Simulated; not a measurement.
A self-consistent single point of FeCu₂SiSe₄ (I-42m, 8 atoms in the cell) with the unnamed code.

Level of theory: PBEsol, PAW files made with PBE (plane waves; the unnamed code).

```
FeCu2SiSe4
1.0
   -2.79352     2.79352     5.51964
    2.79352    -2.79352     5.51964
    2.79352     2.79352    -5.51964
Fe Si Cu Se
1 1 2 4
Cartesian
  0.00000   0.00000   0.00000
  0.00000   0.00000   5.51964
  2.79352   0.00000   2.75982
  0.00000   2.79352   2.75982
 -1.35525   1.35525   6.88509
  1.35525   1.35525   4.15420
  1.35525  -1.35525   6.88509
  1.43827   1.43827  -1.36545
```
Moments meant for the start (each program seeds them in its own way; μB, in the order of the atoms Fe Si Cu Cu Se Se Se Se): 4.0 0.0 0.0 0.0 0.0 0.0 0.0 0.0.

Reference input (self-consistent single point, DFT, PBEsol, plane waves, PAW files made with PBE): kpoints.mp_grid.grid = 4 4 4; hamiltonian.xc = pbesol; hamiltonian.pseudopotentials = {kind: paw} (the program's default PAW files); magnetization.spin_polarized = true; scf.occupations.method = methfessel_paxton; scf.occupations.width = 0.05 eV. This run's input differs from it in these lines:

```diff
@@ -28,3 +28,3 @@
     method: methfessel_paxton
-    width: 0.05
+    width: 0.8
 output:
```

The program printed (abridged):

```
SCF iter   1: F=—  HF=-39950.634641 eV  |F-HF|=—  |Δ(HF+E_count)|=         —  Δρ=1.71e-1 (↑1.30e-1 ↓1.71e-1)  dr2=1.29e2  dr2_m=5.39e0  M=1.714 μB ∫|m|=1.947 μB  β_m=0.30  ethr=3.10e-3  ⟨swp⟩=7.0  Hψ=8399  notcnv=0
Mixer restart at iter 1: flushing history
all-band conjugate gradients solve this SCF's bands
preconditioner: auto → Kerker (q_TF=auto, 2.576 Å⁻¹)
spin=Collinear: Kerker preconditioning applied to the charge; magnetization (m = ρ↑ − ρ↓) channel mixes plain (no charge-response kernel on spin).
   [... lines left out ...]
SCF iter  25: F=—  HF=-39946.286786 eV  |F-HF|=—  |Δ(HF+E_count)|=   1.61e-9  S|Δr|=    0.00e0  Δρ=8.70e-6 (↑4.19e-6 ↓8.70e-6)  dr2=2.22e-7  dr2_m=1.42e-8  M=3.723 μB ∫|m|=3.755 μB  β_m=0.57  ethr=7.07e-10  ⟨swp⟩=2.1  Hψ=2387  notcnv=0  defer=177
SCF iter  26: F=-39946.286786 eV  HF=-39946.286786 eV  |F-HF|=1.86e-9  |Δ(HF+E_count)|=   1.71e-8  S|Δr|=    0.00e0  Δρ=1.74e-6 (↑1.59e-6 ↓1.74e-6)  dr2=1.59e-8  dr2_m=2.12e-10  M=3.723 μB ∫|m|=3.755 μB  ethr=8.20e-11  ⟨swp⟩=11.1  Hψ=8805  notcnv=0
SCF 1 converged in 26 iterations: F = -39946.286786 eV  dr2 = 1.59e-8
Stability not checked (fill_not_monotonic)
Magnetization: 3.7233 μB (62.8617 up, 59.1383 down)
Absolute magnetization: 3.7510 μB (∫|ρ↑−ρ↓|, with the PAW one-centre terms)
Spin contamination: 0.1498 ħ² per cell (⟨S²⟩ above its minimum at these occupations)
Per-site moments (μB) at R_I (Å): [(3.050248390224839, 1.0105592436454383), (0.01286895319883132, 0.9707223350116917), (0.03836846926856639, 0.9976713693015229), (0.0383684692685668, 0.9976713693015229), (0.03765161159530098, 0.9707223350116919), [...]
Free energy (F): -39946.286786 eV
Internal energy: -39946.461152 eV  (E = F + TS)
   [... lines left out ...]
Fermi energy:    8.392651 eV
   [... lines left out ...]
  atom   8  Se    -0.05069407    -0.05069407    -0.08985268
--- Stress (GPa, compression-positive) ---
       -4.022752       0.000000       0.000000
        0.000000      -4.022752      -0.000000
        0.000000      -0.000000      -3.708068
  P = ⅓ Tr σ = -3.9179 GPa (-39.179 kbar)
  The stress holds the Pulay correction. Without it, at fixed plane waves, as pw.x and ABINIT print it: P = -3.9643 GPa
```

The run converged in 26 iterations. Against the reference run the free energy goes up by 9.2 meV/atom, the pressure goes from -3.61 to -3.92 GPa, the largest force goes from 0.086 to 0.115 eV/Å and the size of the net moment moves little (0.49 to 0.47 μB/atom).

The starting cell comes from a database of computed structures (which also holds hypothetical and non-ambient phases and stackings), without a prior relaxation at this level. With one magnetic atom in the cell only a parallel order is possible. With a pressure of about -4 GPa the cell is away from its equilibrium volume at this level. The unnamed code's pressure includes its estimate of the finite-basis (Pulay) stress.

Cost on one core of a shared machine: roughly 40 s.

Keys are those of the unnamed code.
